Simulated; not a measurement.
## S on the 1x1 (111) surface of fcc Pd, one in a 1x1 cell, started at the site 'hollow Pd-Pd-Pd over Pd at depth 4.5 Å'

Level of theory: PBE (plane waves to 420 eV, PAW).

Set-up: 5 atoms, 6.8 Å thick at the start under the adsorbate (thin: gaps and levels are the slab's own); mesh 12x12x1; 0.1 eV smearing; dipole correction on; 2 atoms held, the rest relaxed; held to the start's symmetry, so lower structures may exist; no spin, no spin-orbit, no U, no dispersion correction. At the end it is bonded to 3 Pd. In PBE it is, or lies within 0.03 eV of, the lowest of the starts that converged.

```yaml
adsorption energy against ⅛ S8(g): -0.12 eV
work_function_of_the_top_face: 4.82 eV
change_of_the_work_function: -0.41 eV
change_of_the_step_from_the_bottom_to_the_top_vacuum_level_against_the_clean_slab: -0.38 eV
energy_released_by_relaxation: 0.033 eV
height of the binding atom over the mean of the host atoms within 0.3 Å of the top one: 181.8 pm
nearest_host_atoms_of_the_binding_atom: Pd at 2.43 Å, Pd at 4.43 Å, Pd at 6.41 Å
largest_move_of_a_host_atom: 0.05 Å
cost: roughly 40 core-seconds
```

A negative adsorption energy means that the adsorbate is more stable on the surface than in its reference.
